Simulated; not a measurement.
Base system: TlBr in the CsCl type structure (space group Pm-3m, No. 221).

```
CELL_PARAMETERS angstrom
      4.05322     0.00000     0.00000
      0.00000     4.05322     0.00000
      0.00000     0.00000     4.05322
ATOMIC_POSITIONS crystal
  Tl 0.00000 0.00000 0.00000
  Br 0.50000 0.50000 0.50000
```

Cartesian axes are those of the cell as printed.

Calculations: DFT with PBE, PAW potentials and a 420 eV plane-wave cutoff, no SOC.

For the base:

| Quantity | Value |
|---|---|
| Volume per atom | 33.29 Å³ |
| Valley order | X along ⟨100⟩ 1.99 eV; R along ⟨111⟩ 2.35 eV |

Modification: biaxial strain +1.25 %, plane normal [111], relaxed out of plane (Cartesian); in-plane vectors clamped, the third vector and the atoms free.

**Question.** What happens to the volume per atom?

**Answer.** The volume per atom goes up by 0.37 Å³ (33.29 Å³ → 33.66 Å³).

**Question.** What does the calculation give for the energy relative to the base after the change?

**Answer.** The energy goes up by 0.8 meV/atom.

**Question.** Predict the new valley order.

**Answer.** The valley order (the lowest conduction-band minima on the path, energy above the VBM, named in the base's zone) becomes X along [100] 2.01 eV; R along [111] 2.34 eV (base: X along ⟨100⟩ 1.99 eV; R along ⟨111⟩ 2.35 eV).

With Tl present, leaving out spin-orbit coupling can change the band edges. The levels and masses belong to the bands next to the band gap. Stability against distortions was not tested.
